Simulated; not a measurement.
# Response to strain in MgS

Consider MgS in the rock salt structure (space group Fm-3m, No. 225).

```
CELL_PARAMETERS angstrom
      0.00000     2.61484     2.61484
      2.61484     0.00000     2.61484
      2.61484     2.61484     0.00000
ATOMIC_POSITIONS crystal
  Mg 0.00000 0.00000 0.00000
  S  0.50000 0.50000 0.50000
```

Cartesian axes are those of the cell as printed.

Strains are applied to the cell and any free atomic positions relax; under biaxial strain the out-of-plane vector relaxes too.

All numbers come from PBE, PAW, 420 eV (no spin-orbit coupling).

Notes on the quantities. energy relative to the base: free energy F.

```json
[
 {"change": "base", "ratio −ε⊥/ε∥": "–", "energy relative to the base": "0 meV/atom", "band gap": "2.76 eV", "smallest direct gap": "3.60 eV"},
 {"change": "biaxial strain −2.50 %, plane normal [111], relaxed out of plane", "ratio −ε⊥/ε∥": "0.53", "energy relative to the base": "+12 meV/atom", "band gap": "2.68 eV", "smallest direct gap": "3.73 eV"},
 {"change": "biaxial strain −1.25 %, plane normal [111], relaxed out of plane", "ratio −ε⊥/ε∥": "0.53", "energy relative to the base": "+2.9 meV/atom", "band gap": "2.73 eV", "smallest direct gap": "3.68 eV"},
 {"change": "biaxial strain −0.83 %, plane normal [111], relaxed out of plane", "ratio −ε⊥/ε∥": "0.53", "energy relative to the base": "+1.3 meV/atom", "band gap": "2.74 eV", "smallest direct gap": "3.66 eV"},
 {"change": "biaxial strain −0.42 %, plane normal [111], relaxed out of plane", "ratio −ε⊥/ε∥": "–", "energy relative to the base": "+0.3 meV/atom", "band gap": "2.75 eV", "smallest direct gap": "3.63 eV"},
 {"change": "biaxial strain +0.42 %, plane normal [111], relaxed out of plane", "ratio −ε⊥/ε∥": "–", "energy relative to the base": "+0.3 meV/atom", "band gap": "2.71 eV", "smallest direct gap": "3.52 eV"},
 {"change": "biaxial strain +0.83 %, plane normal [111], relaxed out of plane", "ratio −ε⊥/ε∥": "0.52", "energy relative to the base": "+1.2 meV/atom", "band gap": "2.66 eV", "smallest direct gap": "3.43 eV"},
 {"change": "biaxial strain +1.25 %, plane normal [111], relaxed out of plane", "ratio −ε⊥/ε∥": "0.52", "energy relative to the base": "+2.8 meV/atom", "band gap": "2.60 eV", "smallest direct gap": "3.35 eV"},
 {"change": "biaxial strain +1.67 %, plane normal [111], relaxed out of plane", "ratio −ε⊥/ε∥": "0.52", "energy relative to the base": "+4.9 meV/atom", "band gap": "2.55 eV", "smallest direct gap": "3.26 eV"},
 {"change": "biaxial strain +2.50 %, plane normal [111], relaxed out of plane", "ratio −ε⊥/ε∥": "0.52", "energy relative to the base": "+11 meV/atom", "band gap": "2.45 eV", "smallest direct gap": "3.09 eV"}
]
```

No phonon test of stability was made.
